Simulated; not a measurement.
The reference is Os in the hcp (Mg type) structure (space group P6_3/mmc, No. 194; a = 2.729 Å, c = 4.306 Å).

Perturbation: full substitution Os → Bi, then cell and atoms are relaxed.

Levels (PAW): PBEsol (420 eV, spin-orbit coupling left out); PBEsol+SOC (420 eV, noncollinear with spin-orbit coupling).

The geometry is relaxed with PBEsol.

| Quantity | Result |
|---|---|
| PBEsol pressure | 0.0 GPa |

What does PBEsol+SOC give at this geometry for the pressure?

The pressure goes from zero to 1.4 GPa.

Higher levels are single points at the geometry relaxed with the first level. The spin-orbit shifts are approximate. A substituted structure can be a hypothetical phase: it was relaxed in the symmetry of its start and not tested for stability.
